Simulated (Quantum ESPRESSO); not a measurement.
# Quantum ESPRESSO on Mg3TiO4 (Pm-3m, 8 atoms in the cell)

No slip was planted in this input, yet its SCF did not converge at the first settings. Method: DFT, LDA (PW92), plane waves, PseudoDojo standard norm-conserving (LDA) pseudopotentials.

This input was run:

```fortran
&CONTROL
    calculation = 'scf'
    prefix = 'pwscf'
    outdir = './out'
    pseudo_dir = './'
    tprnfor = .true.
    tstress = .true.
/
&SYSTEM
    ibrav = 1
    celldm(1) = 8.15163599
    nat = 8
    ntyp = 3
    ecutwfc = 85
    occupations = 'smearing'
    smearing = 'gaussian'
    degauss = 0.0036749
    nspin = 2
    starting_magnetization(2) = 0.083
/
&ELECTRONS
    conv_thr = 1.0d-10
    mixing_beta = 0.4
/
ATOMIC_SPECIES
Mg    24.3050  Mg.upf
Ti    47.8670  Ti.upf
O     15.9990  O.upf
ATOMIC_POSITIONS {crystal}
Mg    0.00000000    0.50000000    0.50000000
Mg    0.50000000    0.00000000    0.50000000
Mg    0.50000000    0.50000000    0.00000000
Ti    0.00000000    0.00000000    0.00000000
O     0.50000000    0.00000000    0.00000000
O     0.00000000    0.50000000    0.00000000
O     0.00000000    0.00000000    0.50000000
O     0.50000000    0.50000000    0.50000000
K_POINTS {automatic}
5 5 5  0 0 0
```

Output (repeated stretches shortened):

```
     Self-consistent Calculation

     iteration #  1     ecut=    85.00 Ry     beta= 0.40

     total energy              =    -606.95320090 Ry
     estimated scf accuracy    <       1.41930602 Ry

     total magnetization       =     1.19 Bohr mag/cell
     absolute magnetization    =     1.21 Bohr mag/cell

     iteration #  2     ecut=    85.00 Ry     beta= 0.40

     total energy              =    -607.28836517 Ry
     estimated scf accuracy    <       0.16548085 Ry

     total magnetization       =     0.95 Bohr mag/cell
     absolute magnetization    =     0.98 Bohr mag/cell

     iteration #  3     ecut=    85.00 Ry     beta= 0.40

     total energy              =    -607.31113734 Ry
     estimated scf accuracy    <       0.02685794 Ry

     total magnetization       =     0.82 Bohr mag/cell
     absolute magnetization    =     0.84 Bohr mag/cell

   [... 95 blocks of this kind left out ...]

     iteration # 99     ecut=    85.00 Ry     beta= 0.40

     total energy              =    -607.31220214 Ry
     estimated scf accuracy    <       0.00008323 Ry

     total magnetization       =     0.73 Bohr mag/cell
     absolute magnetization    =     0.75 Bohr mag/cell

     iteration #100     ecut=    85.00 Ry     beta= 0.40

     total energy              =    -607.31211246 Ry
     estimated scf accuracy    <       0.00003725 Ry

     total magnetization       =     0.72 Bohr mag/cell
     absolute magnetization    =     0.73 Bohr mag/cell
     End of self-consistent calculation

     convergence NOT achieved after 100 iterations: stopping

   JOB DONE.
```

Question: Which changes of the SCF settings fix it?

Answer: Several could match; the one computed here: Convergence came with: mixing_beta: 0.4 → 0.9. But this run ended in a higher state than the one the failed run hovered around: -8262.894 eV per cell with a net moment of 1.09 μB, against about -8262.903 eV and 0.7 μB. It cures the convergence, but doesn't give the ground state.

```csv
change,ending,iterations,energy (eV/atom),net moment (μB/atom)
mixing_ndim: default → 6,not converged,100,–,–
mixing_ndim: default → 4,not converged,100,–,–
startingwfc: default → atomic,not converged,100,–,–
mixing_beta: 0.4 → 0.9,converged,35,-1032.8617,0.14
```

The starting cell comes from a database of computed structures (which also holds hypothetical and non-ambient phases and stackings), without a prior relaxation at this level.
